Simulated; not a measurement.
Output of an unnamed-code run (abridged):

```
WARN dft: RAYON_NUM_THREADS=1 ignored (pool sized by the plan → 1); use --threads N
Pseudopotentials: kind: paw
Pseudopotential: Co, paw, valence charge 17
Pseudopotential: Re, paw, valence charge 15
Pseudopotential: B, paw, valence charge 3
Crystal: 8 atoms, lattice volume = 67.717 Å³
Basis set: ecut = 420 eV, 1321 PW (Γ), exchange–correlation on 60×48×80 points (8 copies of the dense FFT grid, shifted against one another)
Bands: 47, of which v1, the nominal top of the filled ones, is band 39 counted from 1 (38 counted from 0)
Symmetry: 2 space group operations
Space group: Pm (ITA 6), of the structure as read, at distance tolerance 4.1e-5 Å
k-points: 44 of 140 (time reversal used)
PAW frozen core: Co, regenerated for the run's functional, and the local potential with it
PAW frozen core: Re, regenerated for the run's functional, and the local potential with it
PAW frozen core: B, regenerated for the run's functional, and the local potential with it
Initial density: superposition of atomic densities (chi_scale 0.1, normalization cell, long waves kept (reshape's long-wave potential 0.00 eV rms))
Initial wavefunctions: pseudopotential atomic-orbital guess
Eigensolver: davidson
Functional: x = pbesol(κ = 0.804, μ = 0.12345679012345678), c = pbesol(β = 0.046)
SCF iter   1: F=—  HF=-26632.752493 eV  |F-HF|=—  |Δ(HF+E_count)|=         —  Δρ=9.94e-2  dr2=1.40e1  ethr=3.10e-3  ⟨swp⟩=6.0  Hψ=7196  notcnv=0  defer=1
all-band conjugate gradients solve this SCF's bands
preconditioner: auto → Kerker (q_TF=auto, 2.793 Å⁻¹)
SCF iter   2: F=—  HF=-26631.520916 eV  |F-HF|=—  |Δ(HF+E_count)|=    1.23e0  Δρ=5.87e-2  dr2=5.02e0  ethr=3.10e-3  ⟨swp⟩=2.0  Hψ=2663  notcnv=0  defer=98
SCF iter   3: F=—  HF=-26630.893607 eV  |F-HF|=—  |Δ(HF+E_count)|=   6.27e-1  Δρ=9.57e-3  dr2=6.44e-2  ethr=3.10e-3  ⟨swp⟩=2.6  Hψ=3292  notcnv=0  defer=98
SCF iter   4: F=—  HF=-26630.883577 eV  |F-HF|=—  |Δ(HF+E_count)|=   1.00e-2  Δρ=2.86e-3  dr2=1.50e-2  ethr=8.26e-5  ⟨swp⟩=2.3  Hψ=3821  notcnv=0  defer=91
SCF iter   5: F=—  HF=-26630.881157 eV  |F-HF|=—  |Δ(HF+E_count)|=   2.42e-3  Δρ=9.95e-4  dr2=1.74e-3  ethr=1.92e-5  ⟨swp⟩=1.1  Hψ=2048  notcnv=0  defer=91
SCF iter   6: F=—  HF=-26630.880866 eV  |F-HF|=—  |Δ(HF+E_count)|=   2.91e-4  Δρ=2.91e-4  dr2=8.34e-5  ethr=2.23e-6  ⟨swp⟩=2.1  Hψ=2773  notcnv=0  defer=91
SCF iter   7: F=—  HF=-26630.880848 eV  |F-HF|=—  |Δ(HF+E_count)|=   1.79e-5  Δρ=1.08e-4  dr2=1.28e-5  ethr=1.07e-7  ⟨swp⟩=2.2  Hψ=3157  notcnv=0  defer=91
SCF iter   8: F=—  HF=-26630.880846 eV  |F-HF|=—  |Δ(HF+E_count)|=   2.18e-6  Δρ=5.27e-5  dr2=2.92e-6  ethr=1.64e-8  ⟨swp⟩=2.4  Hψ=3248  notcnv=0  defer=91
SCF iter   9: F=—  HF=-26630.880846 eV  |F-HF|=—  |Δ(HF+E_count)|=   3.58e-7  Δρ=2.07e-5  dr2=2.16e-7  ethr=3.75e-9  ⟨swp⟩=2.2  Hψ=2549  notcnv=0  defer=91
SCF iter  10: F=-26630.880845 eV  HF=-26630.880846 eV  |F-HF|=3.60e-8  |Δ(HF+E_count)|=   2.19e-8  Δρ=7.04e-6  dr2=3.80e-8  ethr=1.28e-10  ⟨swp⟩=11.9  Hψ=8749  notcnv=0
SCF 1 converged in 10 iterations: F = -26630.880845 eV  dr2 = 3.80e-8
SCF converged after 10 iterations
Free energy (F): -26630.880845 eV
Harris-Foulkes:  -26630.880846 eV  (|F-HF|=3.60e-8)
Internal energy: -26630.873418 eV  (E = F + TS)
E sigma→0 (E₀):  -26630.877132 eV
Entropy (-TS):   -0.007427 eV (-0.928 meV/atom)
Fermi energy:    18.863170 eV
--- Per-component energies (eV) ---
  E_band       = -740.428161
  E_kinetic    = 1608.653532
  E_local      = -9923.507726  (includes V_loc(G=0)·N_el)
  E_nonlocal   = 1431.845461
  E_hartree    = 4396.601693
  E_xc         = -764.699834
  E_vxc        = -806.012703  (∫ρ·V_xc dr)
  E_paw        = -13502.733236  (= ΣΔE_a)
  E_vpaw       = -1844.600826  (= ΣTr[D̂ρ^β])
  E_aug_tail   = -0.000007  (compensation charges beyond the density's cutoff)
  E_ewald      = -9877.890730
  E_core_change = 0.857429  (= ΣΔE_core)
  E_smearing   = -0.007427  (= −TS)
  E_closure    = -0.000000  (closes the sum)
  Σ components = -26630.880845   (vs F -26630.880845, Δ=0.00e0)
--- Forces (eV/Å), atoms counted from 1 ---
  atom   1  Co    -0.02063900     0.00000000     0.00781521
  atom   2  Co     0.01864279     0.00000000     0.01772746
  atom   3  Co    -0.01185907     0.00000000    -0.06157748
  atom   4  Re     0.02167778     0.00000000     0.05402220
  atom   5  B      0.06735135     0.00000000     0.01750769
  atom   6  B     -0.05337899     0.00000000    -0.01021727
  atom   7  B     -0.06589320     0.00000000    -0.00352348
  atom   8  B      0.04410286     0.00000000    -0.02174543
  max |Σ_I F_I| component: 8.91e-6 eV/Å
--- Stress (GPa, compression-positive) ---
      -10.258052      -0.000000      -0.130163
       -0.000000      -8.772448      -0.000000
       -0.130161      -0.000000     -10.367649
  P = ⅓ Tr σ = -9.7994 GPa (-97.994 kbar)
  The stress holds the Pulay correction. Without it, at fixed plane waves, as pw.x and ABINIT print it: P = -9.9696 GPa
--- Band table (eV; the first three rows and the last of 44) ---
  k-point 0: bands = ["-75.7849", "-75.7178", "-75.6605", "-61.4139", "-39.4366", "-39.3445", "-39.2950", "-39.2098", "-39.1059", "-39.1030", "-39.0564", "-39.0421", "-39.0013", "-23.4126", "-23.2453", "-23.2307", "4.9902", "7.9427", "10.4822", [...]
  k-point 1: bands = ["-75.7849", "-75.7178", "-75.6605", "-61.4139", "-39.4363", "-39.3446", "-39.2952", "-39.2095", "-39.1059", "-39.1029", "-39.0566", "-39.0424", "-39.0013", "-23.4129", "-23.2453", "-23.2307", "5.2845", "7.2441", "10.9293", [...]
  k-point 2: bands = ["-75.7849", "-75.7178", "-75.6605", "-61.4139", "-39.4359", "-39.3447", "-39.2955", "-39.2092", "-39.1059", "-39.1028", "-39.0567", "-39.0428", "-39.0013", "-23.4131", "-23.2454", "-23.2307", "6.0053", "6.2267", "11.1752", [...]
  k-point 43: bands = ["-75.7829", "-75.7172", "-75.6596", "-61.4034", "-39.4325", "-39.3425", "-39.2938", "-39.2089", "-39.1409", "-39.0907", "-39.0783", "-39.0399", "-39.0185", "-23.4830", "-23.3849", "-23.2258", "8.3616", "8.8067", "9.9252", [...]
```

The structure:

```
CELL_PARAMETERS angstrom
      4.12595     0.00000     0.00000
      0.00000     3.03195     0.00000
     -0.13336     0.00000     5.41320
ATOMIC_POSITIONS crystal
  Co 0.86977 0.00000 0.17346
  Co 0.37156 0.50000 0.32008
  Co 0.12718 0.50000 0.82626
  Re 0.63063 0.00000 0.67922
  B  0.12836 0.00000 0.52039
  B  0.36690 0.00000 0.04471
  B  0.90009 0.50000 0.45031
  B  0.60551 0.50000 0.98557
```

Task: What input produced this log?

Result: Other spellings and defaults could give the same log, and not every line can be read from it. The input that was run (DFT, PBEsol, plane waves, PAW files made with PBE):

Unnamed-code input:
```yaml
crystal:
  lattice:
    - [4.125950, 0.000000, 0.000000]
    - [0.000000, 3.031950, 0.000000]
    - [-0.133364, 0.000000, 5.413197]
  atoms:
    - { symbol: Co, position: [0.869770, 0.000000, 0.173460] }
    - { symbol: Co, position: [0.371560, 0.500000, 0.320080] }
    - { symbol: Co, position: [0.127180, 0.500000, 0.826260] }
    - { symbol: Re, position: [0.630630, 0.000000, 0.679220] }
    - { symbol: B, position: [0.128360, 0.000000, 0.520390] }
    - { symbol: B, position: [0.366900, 0.000000, 0.044710] }
    - { symbol: B, position: [0.900090, 0.500000, 0.450310] }
    - { symbol: B, position: [0.605510, 0.500000, 0.985570] }
basis:
  ecutwfc: 420.0
kpoints:
  mp_grid: { grid: [5, 7, 4] }
hamiltonian:
  xc: pbesol
  pseudopotentials: { paw: { folder: ./paw }, kind: paw }
scf:
  occupations: { method: gaussian, width: 0.05 }
output:
  forces: true
  eigenvalues: true
  stress: true
```

The starting cell comes from a database of computed structures (which also holds hypothetical and non-ambient phases and stackings), without a prior relaxation at this level. Spin-orbit coupling is off. Spin polarisation is off. With a pressure of about -10 GPa the cell is away from its equilibrium volume at this level. The unnamed code's pressure includes its estimate of the finite-basis (Pulay) stress.

The unnamed code is an electronic-structure program.
